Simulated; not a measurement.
MnS2 (R-3m, No. 166; start mp-1422029), treated with PBEsol (plane waves, PAW).

Numerical settings: plane-wave cutoff 500 eV, 14×14×14 k mesh, Fermi–Dirac smearing 0.05 eV, spin-polarised start, scalar-relativistic PAW data made under PBE.

Cell (relaxed at this level):

```yaml
crystal:
  lattice:
    - [1.61333, 0.93145, 6.51711]
    - [-1.61333, 0.93145, 6.51711]
    - [0.00000, -1.86291, 6.51711]
  atoms:
    - { symbol: Mn, position: [0.00000, 0.00000, 0.00000] }
    - { symbol: S, position: [0.59784, 0.59784, 0.59784] }
    - { symbol: S, position: [0.40216, 0.40216, 0.40216] }
```

### Question
Estimate the magnetic moment (largest site, within a sphere) that the calculation returns.

### Answer

* **magnetic moment (largest site, within a sphere)**: 2.52 μB

The run finds no gap.

Note: the magnetic order was assumed, not searched for or taken from measurement; the relaxation could not lower the start's symmetry, so the cell can be a saddle point above a distorted one; the cell has widely spaced layers and the level no dispersion term, so their spacing and the moduli can rest on weak binding.

Moments are spin moments.

Computed values are for the static lattice.

The result took about 10 core-minutes (a rough figure).

A start named mp-… is a Materials Project structure, which can be a computed phase never made.
